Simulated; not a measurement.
Starting structure for a constructed model of the (110) surface of bcc W, a cell of two sites (a+b, b-a) layer of Ga, one a cell, on the site that continues the host's stacking (bottom of the slab: a bare face, its two planes held).

```yaml
crystal:
  lattice:
    - [1.83845, 2.59996, 0.00000]
    - [-3.67690, 2.59996, 0.00000]
    - [0.00000, 0.00000, 30.00000]
  atoms:
    - { symbol: W, position: [0.50000, 0.00000, 0.27078] }
    - { symbol: W, position: [0.00000, 0.50000, 0.27078] }
    - { symbol: W, position: [0.00000, 0.00000, 0.34583] }
    - { symbol: W, position: [0.50000, 0.50000, 0.34583] }
    - { symbol: W, position: [0.50000, 0.00000, 0.42088] }
    - { symbol: W, position: [0.00000, 0.50000, 0.42088] }
    - { symbol: W, position: [0.00000, 0.00000, 0.49594] }
    - { symbol: W, position: [0.50000, 0.50000, 0.49594] }
    - { symbol: W, position: [0.50000, 0.00000, 0.57099] }
    - { symbol: W, position: [0.00000, 0.50000, 0.57099] }
    - { symbol: W, position: [0.00000, 0.00000, 0.64605] }
    - { symbol: W, position: [0.50000, 0.50000, 0.64605] }
    - { symbol: Ga, position: [0.50000, 0.00000, 0.72922] }
```

Computed with PBE (plane waves to 420 eV, PAW).

Slab: 13 atoms, 13.8 Å thick at the start with caps and adatoms (thin: gaps and levels are the slab's own); k 12x8x1, smearing 0.1 eV, dipole-corrected; 4 atoms held, the rest relaxed; held to the start's symmetry, so lower structures may exist; no spin, no spin-orbit, no U. Held atoms (counted from 1): 1, 2, 3, 4.

Q: Which atoms move most when this structure relaxes, how far, and what energy is gained?

A: the energy falls by 0.28 eV. It is one candidate, not shown to be the stable structure of the face. Moves over a fifth of the largest (Å, atoms counted from 1):

| atom | Δx | Δy | Δz |
|---|---|---|---|
| Ga13 | 0.00 | 0.00 | -0.46 |

Path of the relaxation:

```tsv
step	E − E_final (eV)	largest force component (eV/Å)
1	0.283	0.987
2	0.133	0.834
3	0.011	0.159
5	0.001	0.106
6	0.000	0.014
7	0.000	0.014
```
